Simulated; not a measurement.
Abridged output:

```
Relaxation: its limit of steps is 50 (relax.max_steps)
Pseudopotential: Ti, paw, valence charge 12
Pseudopotential: In, paw, valence charge 13
Pseudopotential: C, paw, valence charge 4
Crystal: 8 atoms, lattice volume = 113.147 Å³
Basis set: ecut = 420 eV, 2171 PW (Γ), exchange–correlation on 48×48×192 points (8 copies of the dense FFT grid, shifted against one another)
Bands: 50, of which v1, the nominal top of the filled ones, is band 41 counted from 1 (40 counted from 0)
Symmetry: 24 space group operations
k-points: 99 of 1156
Functional: x = pbesol(κ = 0.804, μ = 0.12345679012345678), c = pbesol(β = 0.046)
SCF iter   1: F=—  HF=-21445.730060 eV  |F-HF|=—  |Δ(HF+E_count)|=         —  Δρ=7.01e-3  dr2=6.90e-2  ethr=1.77e-3  ⟨swp⟩=6.5  Hψ=19577  notcnv=0  defer=41
SCF iter   2: F=—  HF=-21445.716767 eV  |F-HF|=—  |Δ(HF+E_count)|=   1.33e-2  Δρ=3.16e-3  dr2=2.00e-2  ethr=8.41e-5  ⟨swp⟩=2.2  Hψ=6652  notcnv=0  defer=201
SCF 1 converged in 8 iterations: F = -21445.712782 eV  dr2 = 3.33e-9
relax step   1: F+E_penalty+E_count = -21445.71278180 eV  Δ(F+E_penalty+E_count) = +0.000e0 eV  max|allowed force component| = 1.744e-1 eV/Å  Δτ_max = 0.0000 Å  P = +6.434 GPa  Ω = 113.147 Å³  fix = [a, b, gamma]  reactions: a +9.434, b +9.434 GPa  (8 SCF iters, dr2 threshold 1.00e-7 eV, accepted)
[... steps on the carried basis left out ...]
relax step   4: F+E_penalty+E_count = -21445.71522707 eV  Δ(F+E_penalty+E_count) = -8.606e-6 eV  max|allowed force component| = 1.181e-4 eV/Å  Δτ_max = 0.0000 Å  P = +6.122 GPa  Ω = 113.076 Å³  energy of the carried Pulay correction = +5.051e-5 eV  fix = [a, b, gamma]  reactions: a +9.183, b +9.183 GPa  (6 SCF iters, dr2 threshold 2.65e-9 eV, accepted)
Crystal: 8 atoms, lattice volume = 113.076 Å³
SCF iter   1: F=—  HF=-21445.715192 eV  |F-HF|=—  |Δ(HF+E_count)|=         —  Δρ=2.08e-6  dr2=8.31e-10  ethr=1.00e-8  ⟨swp⟩=3.8  Hψ=33424  notcnv=0
SCF iter   2: F=—  HF=-21445.715174 eV  |F-HF|=—  |Δ(HF+E_count)|=   1.85e-5  Δρ=1.11e-6  dr2=1.91e-10  ethr=1.01e-12  ⟨swp⟩=3.0  Hψ=11456  notcnv=0
SCF 5 converged in 8 iterations: F = -21445.715174 eV  dr2 = 6.43e-16
SCF converged after 8 iterations
Free energy (F): -21445.715174 eV
Internal energy: -21445.695680 eV  (E = F + TS)
E sigma→0 (E₀):  -21445.705427 eV
[...]
  atom   3  Ti     0.00000000    -0.00000000     0.00012776
  atom   4  Ti     0.00000000     0.00000000    -0.00012776
  atom   5  In    -0.00000000     0.00000000    -0.00000000
  atom   6  In     0.00000000    -0.00000000     0.00000000
  atom   7  C      0.00000000    -0.00000000     0.00000000
  atom   8  C      0.00000000    -0.00000000     0.00000000
--- Stress (GPa, compression-positive) ---
        9.183470       0.000000      -0.000000
        0.000000       9.183470      -0.000000
       -0.000000      -0.000000      -0.001647
  P = ⅓ Tr σ = 6.1218 GPa (61.218 kbar)
--- Relaxed structure (4 steps of the walk, 4 accepted, 1 SCFs on fresh bases) ---
  cell:  # Å, volume = 113.0760 Å³
    - [3.03325632321098, -1.879463081628789e-96, -6.240405421876845e-34]
    - [1.51662816160549, 2.626877032090491, -4.6020405114128e-34]
    - [-2.9214371293858718e-33, -8.01039212896126e-34, 14.191274704513418]
  atoms:
    - { symbol: Ti, position: [0.6666666666666665, 0.6666666666666666, 0.5791459980785092] }
    - { symbol: Ti, position: [0.33333333333333326, 0.3333333333333333, 0.42085400192149086] }
    - { symbol: Ti, position: [0.33333333333333326, 0.3333333333333333, 0.07914599807850924] }
    - { symbol: Ti, position: [0.6666666666666665, 0.6666666666666666, 0.9208540019214909] }
    - { symbol: In, position: [0.6666666666666665, 0.6666666666666666, 0.25000000000000006] }
    - { symbol: In, position: [0.33333333333333326, 0.3333333333333333, 0.7500000000000001] }
    - { symbol: C, position: [-2.1733228430398483e-34, 2.428603571026598e-34, 0.5000000000000001] }
    - { symbol: C, position: [2.2976994665322034e-34, 2.428603571026598e-34, -7.635147343757702e-21] }
```

Q: What was computed, and what are the main results?

A: Ti2InC, 8 atoms in the cell, with Kohn–Sham DFT with the PBEsol functional, run with PAW and 420 eV plane waves, scalar-relativistic without spin-orbit coupling. The last SCF converged to F = -21445.715174 eV, or -2680.7144 eV per atom, at a pressure of 6.12 GPa. The total energy compares only with runs of the same code, potentials and settings.

Without a gap, meshes like the base's 17×17×4 leave anisotropic stresses uncertain by several tenths of a GPa, and small strain energies with them. The cells carry an imposed strain or load. No phonon test of stability was made. All final runs are without spin polarisation. The cell was made from Ti2InC (space group P6_3/mmc, No. 194; a cell from a computed database, its experimental status unchecked) by this change: biaxial strain −2.39 %, plane normal [001], relaxed out of plane.

Keys are those of the program.
